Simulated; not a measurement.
Take Ir in the fcc (Cu type) structure (space group Fm-3m, No. 225; a = 3.831 Å; relaxed with 0.1 eV smearing) as the base. Axes: x, y, z lie along the cube axes.

Calculations: DFT with PBEsol, PAW potentials and a 420 eV plane-wave cutoff, without spin-orbit coupling, earlier PAW set.

Strains are applied to the cell and any free atomic positions relax; under biaxial strain the out-of-plane vector relaxes too.

One change was made to it. Results:

The volume per atom falls by 0.621 Å³ (14.06 Å³ → 13.43 Å³); the pressure (mean of the normal stresses, compression positive) goes from zero to 20.8 GPa.

### Question
What was done to the base?
A. uniaxial strain ε_xx = −2.89 %
B. uniaxial strain ε_zz = +3.58 %
C. uniaxial strain ε_xx = +5.96 %
D. biaxial strain −3.74 %, plane normal [001], relaxed out of plane
E. uniaxial strain ε_zz = +3.14 %

### Answer
D, biaxial strain −3.74 %, plane normal [001], relaxed out of plane. For comparison, the pressure in the other runs: uniaxial strain ε_xx = −2.89 % gives 12.4 GPa; uniaxial strain ε_zz = +3.58 % gives -12.1 GPa; uniaxial strain ε_zz = +3.14 % gives -10.8 GPa; uniaxial strain ε_xx = +5.96 % gives -18.5 GPa.

No phonon test of stability was made. The final runs are not spin-polarised.
